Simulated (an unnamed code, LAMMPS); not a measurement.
# How well does each level of theory give the formation enthalpy of L1₂ (Cu3Au-type) Cu3Au?

Reference value: -0.074 eV/atom (measured, 320 K, not corrected to a static lattice; as tabulated in Nepal et al. (2019), arXiv:1905.09348).

### Question
What do EAM u3, LDA, PBE, PBE-D3(BJ), PBE0 give, and how far is each from the reference?

### Answer

| level (code) | value (eV/atom) | difference (eV/atom) |
|---|---|---|
| EAM u3 (LAMMPS) | -0.051 | +0.023 |
| LDA (unnamed code) | -0.041 | +0.033 |
| PBE (unnamed code) | -0.041 | +0.033 |
| PBE-D3(BJ) (unnamed code) | -0.031 | +0.043 |
| PBE0 (unnamed code) | -0.068 | +0.006 |

Leaving aside EAM u3, which can be fitted to such values or carry a doubt: Nearest, and too close to rank with a margin of 0.030 eV/atom (twice that across the reference) picked here for doubts on the reference and the settings, and for temperature and zero-point motion: PBE0 (+0.006 eV/atom), LDA (+0.033 eV/atom), PBE (+0.033 eV/atom). PBE-D3(BJ) (+0.043 eV/atom) misses by most.

The reference has no zero-point or thermal correction, while the calculations are for a static lattice, so the differences are not the levels' errors alone.  Density-functional levels without +SOC have no spin–orbit coupling, which shifts binding energies of heavy elements. PBE0: the run has no spin polarisation, which suits Cu3Au, Cu and Au, as all three are non-magnetic. Each level is taken at its own relaxed cell. The unnamed code's density-functional and Hartree–Fock values are scalar-relativistic unless marked +SOC, with PAW data made under PBE.

Empirical potentials (EAM u3) are fitted to chosen data, which need not cover the solid at hand: agreement can be built in, and what lay outside the fit can be far off.

Differences are worked out from the printed values.

The unnamed code is an electronic-structure program.
